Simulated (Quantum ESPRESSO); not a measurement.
# Convergence series on MgSi (P-1, 12 atoms in the cell)

Space group P-1 (No. 2); a = 4.567 Å, b = 5.464 Å, c = 9.580 Å, α = 93.85°, β = 94.54°, γ = 113.58°

```
atom  site  symmetry       x       y       z
----  ----  --------  ------  ------  ------
Mg      2i         1  0.0240  0.1418  0.6449
Mg      2i         1  0.4487  0.8694  0.1355
Mg      2i         1  0.2666  0.4535  0.3535
Si      2i         1  0.7596  0.4740  0.1380
Si      2i         1  0.1365  0.2408  0.0575
Si      2i         1  0.6250  0.1565  0.4082
```

Method of the run: LDA (PZ), GBRV 1.5 ultrasoft (LDA) pseudopotentials (plane waves; Quantum ESPRESSO).

The starting cell comes from a database of computed structures (which also holds hypothetical and non-ambient phases and stackings), without a prior relaxation at this level.

Held fixed: occupations = smearing; smearing = methfessel-paxton; degauss = 0.0099958 Ry; potentials = {Mg: mg_lda_v1.4.uspp.F.UPF, Si: si_lda_v1.uspp.F.UPF}; K_POINTS = automatic 7 6 3 0 0 0; conv_thr = 1e-09 Ry; mixing_beta = 0.5. Moved along with it: ecutrho.

ΔF is the free energy per atom less that of the last row (52 Ry).

```json
[
 {"ecutwfc": "16 Ry", "ΔF (meV/atom)": "11823.8", "pressure (GPa)": "-376.50", "largest force (eV/Å)": "0.191", "plane waves": "1605", "iterations": "11"},
 {"ecutwfc": "20 Ry", "ΔF (meV/atom)": "3090.2", "pressure (GPa)": "-127.80", "largest force (eV/Å)": "0.170", "plane waves": "2231", "iterations": "12"},
 {"ecutwfc": "24 Ry", "ΔF (meV/atom)": "756.5", "pressure (GPa)": "-42.31", "largest force (eV/Å)": "0.175", "plane waves": "2923", "iterations": "12"},
 {"ecutwfc": "28 Ry", "ΔF (meV/atom)": "…", "pressure (GPa)": "-13.93", "largest force (eV/Å)": "0.170", "plane waves": "3682", "iterations": "11"},
 {"ecutwfc": "32 Ry", "ΔF (meV/atom)": "25.1", "pressure (GPa)": "-5.30", "largest force (eV/Å)": "0.171", "plane waves": "4503", "iterations": "11"},
 {"ecutwfc": "36 Ry", "ΔF (meV/atom)": "…", "pressure (GPa)": "-3.18", "largest force (eV/Å)": "0.171", "plane waves": "5365", "iterations": "11"},
 {"ecutwfc": "40 Ry", "ΔF (meV/atom)": "1.88", "pressure (GPa)": "-2.89", "largest force (eV/Å)": "0.171", "plane waves": "6287", "iterations": "11"},
 {"ecutwfc": "46 Ry", "ΔF (meV/atom)": "1.10", "pressure (GPa)": "-2.95", "largest force (eV/Å)": "0.171", "plane waves": "7746", "iterations": "11"},
 {"ecutwfc": "52 Ry", "ΔF (meV/atom)": "0.00", "pressure (GPa)": "-2.92", "largest force (eV/Å)": "0.171", "plane waves": "9315", "iterations": "11"}
]
```

Task: Complete the blanks.

Result: 
- 28 Ry, ΔF (meV/atom): 158.8
- 36 Ry, ΔF (meV/atom): 3.4
